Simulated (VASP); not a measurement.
## SiC: stress against strain

SiC (zinc blende, F-43m, 10.360 Å³/atom and stress up to 0.27 GPa in the relaxed cell, cube axes along x, y and z) under a strain ε along a cube axis (axis z), the other axes held. PBEsol in VASP (plane waves, PAW), 600 eV, 12×12×12 Γ-centred mesh, Gaussian smearing 0.05 eV; ions are relaxed, or left where forces stay under 0.02 eV/Å, within the symmetry of each cell. Stress is positive for a compressed cell.

Here s stands for strain and y for stress zz.

```
strain (%)  stress zz (GPa)
----------  ---------------
-1.50                  5.61
-1.00                  3.64
-0.50                  1.68
0.00                  -0.27
0.50                  -2.20
1.00                  -4.13
1.50                  -6.04
3.00                      ?
```

Task: Using a straight line, estimate the missing y at s = 3.00 from the other rows, showing the fit.

Result: Means: s 0, y -0.244. About the means, the sum of products is -27.185 and the sum of squares of s is 7.0000; the slope is their ratio. Least squares gives y = -0.244 - 3.8836·s. Residuals (row less fit): 0.029, 0.000, -0.018, -0.026, -0.014, -0.002, 0.029; standard error 0.024 (degrees of freedom: 5). The slope gives the elastic constant C11 = 388.4 ± 0.9 GPa (± standard error of the fit, which holds the terms cut off). At the withheld row, y = -0.244 - 3.8836 × 3.0 = -11.895 GPa. The calculation gives -11.72 GPa, 0.175 GPa above the prediction (1.0 % of the range of y in the table). The row lies outside the fitted rows, so this is an extrapolation. From the scatter of the fitted rows alone, a prediction at this place has a standard error of 0.037 GPa, so the miss is 4.7 times that.

A polynomial of degree 2 through the 12 other runs of the series gives -11.73 there, so most of the miss is curvature that the fit leaves out. Rows are the converged runs of the series near zero and its far end, less any whose ions stayed unrelaxed beside relaxed ones; series whose fitted rows scatter by over a few per cent of the range, as at a crossing or softening among them, aren't shown in this form. Most that stay on the fit to the last digits aren't either.
